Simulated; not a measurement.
System: O vacancy in bixbyite In2O3 (neutral cell). The step: a nearby O atom hops onto the vacant site; the atom moves 2.79 Å along (0.18, 0.00, -0.21) of the unit cell; the moving atom starts with neighbours In at 2.11, In at 2.23, In at 2.26, In at 2.36 Å and ends with In at 2.11, In at 2.23, In at 2.26, In at 2.36 Å. DFT values are from the program (plane-wave PAW, 420 eV unless said) in a cell of 80 host sites, spin-restricted, static, with no finite-size correction. The charge state is imposed; whether it is stable for some Fermi level was not computed. Forms of the defect that were not tried may lie lower. For the PBE band: the saddle point's order was not checked.

```csv
Level,Forward barrier (eV),Cost of the band or of the saddle's single point
"CHGNet universal potential (has no charge state), its own band",0.60,-
"PBE, one k-point at (0.250, 0.250, 0.250), band relaxed",0.61,very roughly 30 core-minutes
"PBE, a 2×2×2 k-point mesh shifted by half a step, same geometries",0.63,around 2.7 core-minutes (rough)
"r2SCAN at 500 eV, one k-point at (0.250, 0.250, 0.250), same geometries",___,roughly 100 core-seconds
```

Problem. Complete the blanks.

Solution. 
- r2SCAN at 500 eV, one k-point at (0.250, 0.250, 0.250), same geometries, Forward barrier (eV): 0.78

The program is an electronic-structure code.
